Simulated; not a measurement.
Consider BAs in the zinc blende structure (space group F-43m, No. 216; a = 4.783 Å). Axes: x, y, z lie along the cube axes.

The values are results of r2SCAN (PAW; 500 eV plane waves; spin-orbit coupling left out), earlier PAW set, not measurements.

For the base:

The band gap is 1.38 eV and the shortest interatomic distance comes out as 3.913 bohr.

One thing is altered: uniaxial stress, 8 GPa compression along x; all other stress components relax to zero.

### Question
What does the calculation give for the band gap after the change?

### Answer
The band gap decreases by 0.614 eV, from 1.38 eV to 0.76 eV.

### Question
What does the calculation give for the shortest interatomic distance after the change?

### Answer
The shortest interatomic distance decreases by 0.0226 bohr, from 3.913 bohr to 3.891 bohr.

### Question
How does this affect the hole mass?

### Answer
The hole mass (principal values) comes out as 0.20, 0.20, 0.22 mₑ (at Γ).

### Question
How does this affect the secant Young's modulus along x?

### Answer
The secant Young's modulus along x is 260 GPa.

Load acts through the strain it causes; cell and atoms are relaxed under it. Effective masses come from finite differences of ±0.01 Å⁻¹. Stability under load was not tested beyond the relaxation.
